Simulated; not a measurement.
We look at the formation energy of the neutral V_P in AlP (zinc blende, F-43m). Reaction: 32 AlP (zinc blende) → cell A + P (black phosphorus).

Cell A: a supercell of 64 sites of AlP (zinc blende, F-43m) with one empty P site amid 4 Al; an odd number of electrons; spin state with PBE: net moment 0.5 μB a cell, k-point mesh 2×2×2. The broken moment comes from partly filled, smeared defect levels in a small cell; a lone vacancy with one unpaired electron would hold 1 μB.
```xyz
63
Lattice="10.9044 0.0000 0.0000 0.0000 10.9044 0.0000 0.0000 0.0000 10.9044" Properties=species:S:1:pos:R:3 pbc="T T T"
Al     0.1424     0.1279     0.0882
Al     0.1589     2.5807     2.6474
Al     2.5499     0.1787     2.6126
Al     2.5857     2.5823     0.1025
P      1.3649     4.0612     4.0660
P      4.0427     1.3629     4.0540
P      4.0289     4.0328     1.3515
Al    -0.0037     0.0018     5.4564
Al    -0.0058     2.7285     8.1845
Al     2.7269     0.0035     8.1765
Al     2.7291     2.7321     5.4552
P      1.3600     1.3696     6.8174
P      1.3612     4.0497     9.5805
P      4.0511     1.3627     9.5781
P      4.0911     4.0933     6.8250
Al    -0.0003     5.4387     0.0123
Al    -0.0017     8.1942     2.7254
Al     2.7239     5.4468     2.7234
Al     2.7212     8.1917     0.0088
P      1.3597     6.8195     1.3667
P      1.3590     9.5917     4.0515
P      4.0845     6.8184     4.0832
P      4.0128     9.6163     1.3828
Al     0.0005     5.4451     5.4424
Al    -0.0024     8.1908     8.1994
Al     2.7216     5.4395     8.2027
Al     2.7178     8.1989     5.4285
P      1.3640     6.8206     6.8177
P      1.3656     9.5750     9.5670
P      4.0842     6.8174     9.5560
P      4.0874     9.5455     6.8090
Al     5.4387     0.0007     0.0096
Al     5.4356     2.7261     2.7277
Al     8.1872     0.0063     2.7197
Al     8.1924     2.7235     0.0119
P      6.8105     1.3666     1.3661
P      6.8113     4.0896     4.0823
P      9.5767     1.3642     4.0582
P      9.6071     4.0216     1.3880
Al     5.4366     0.0060     5.4313
Al     5.4365     2.7278     8.2048
Al     8.1854     0.0050     8.1949
Al     8.1921     2.7291     5.4334
P      6.8106     1.3682     6.8150
P      6.8197     4.0856     9.5575
P      9.5768     1.3602     9.5786
P      9.5384     4.0924     6.8163
Al     5.4317     5.4308     0.0112
Al     5.4169     8.2124     2.7202
Al     8.2004     5.4322     2.7192
Al     8.1953     8.2012     0.0083
P      6.8103     6.8218     1.3683
P      6.8148     9.5497     4.0792
P      9.5421     6.8187     4.0837
P      9.5952     9.6003     1.3486
Al     5.4524     5.4572     5.4541
Al     5.4453     8.1806     8.1847
Al     8.1755     5.4550     8.1851
Al     8.1744     8.1807     5.4497
P      6.8128     6.8209     6.8203
P      6.8098     9.5463     9.5510
P      9.5425     6.8131     9.5573
P      9.5378     9.5424     6.8214
```

Reference: P (black phosphorus, Cmce), 4 atoms in the cell, k-point mesh 10×8×10 on the run's own vectors. Conventional cell: a = 3.323 Å, b = 10.194 Å, c = 4.161 Å, α = 90.00°, β = 90.00°, γ = 90.00°.

Reference: AlP (zinc blende, F-43m), 64 atoms in the cell, the relaxed perfect crystal repeated, atoms not moved again, k-point mesh 2×2×2 on the run's own vectors.

Plane-wave PAW calculations with the program, its default PAW set, cutoff 420 eV, 500 eV for r2SCAN. The structures are at rest with PBE+D3(BJ), within the held lattices; other levels are single points on them. For black phosphorus, HSE06 runs on a coarser k-point mesh, mended by the PBE difference between the two meshes. Some cells are metallic or hold partly filled levels, where a hybrid on a coarse mesh is less sure. Neutral cells; Fermi-Dirac smearing of at most 0.05 eV in the solids, energies taken to zero width. The lattices are those relaxed with PBE+D3(BJ), so at other levels the solids can be strained, which adds to the spread. Larger cells are relaxed from a start prepared with the learned potential CHGNet till forces fall under 0.03 eV/Å, which some starts already meet. A dispersion term (D3(BJ), or D4 for r2SCAN) was computed beside these levels and is taken off wherever the name lacks it. The PAW files were made for PBE and serve at the other functionals too. Space groups of crystals are read within 0.01 Å. Nuclei at rest; no vibrational terms. Cells are local rest points. Spin states are those reached from the starting moments, not proven ground states. No correction for cell size. Mesh and cell size may move defect energies by 0.1 eV or more. The value holds for the reservoirs listed; other chemical potentials shift it.

Task: What is the computed value (PBE)?

Result: 4.13 eV, for 32 AlP (zinc blende) → cell A + P (black phosphorus).

Task: What do the other levels give, and how wide is the spread?

Result: 
```tsv
Level	value (eV)	less PBE
PBE+D3(BJ)	4.39	0.26
r2SCAN	4.85	0.72
HSE06	4.89	0.76
```

The levels shown span 0.76 eV, from PBE (4.13) to HSE06 (4.89).
